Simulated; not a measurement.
The parent structure is HfO2 (space group P4_2/nmc, No. 137; a = 3.5675 Å, c = 5.1667 Å).

It is then changed as follows: every lattice vector is shortened by 0.48 %; the atoms relax in the strained cell.

Levels (PAW, earlier PAW set): PBEsol (420 eV, no spin-orbit coupling); r2SCAN (500 eV, no spin-orbit coupling); HSE06 (420 eV, no spin-orbit coupling).

At the geometry relaxed with PBEsol, these levels gave the following band gaps, in shuffled order: (a) 6.32 eV, (b) 4.54 eV, (c) 5.20 eV.

Q: Match each gap to its level.

A: (a) HSE06; (b) PBEsol; (c) r2SCAN.

Single points use the geometry relaxed with PBEsol. HSE06 gaps are upper bounds (no full band path). With Hf present, leaving out spin-orbit coupling can change the band edges. No phonon test of stability was made. This is not the structure that HfO2 has at room temperature and ambient pressure.
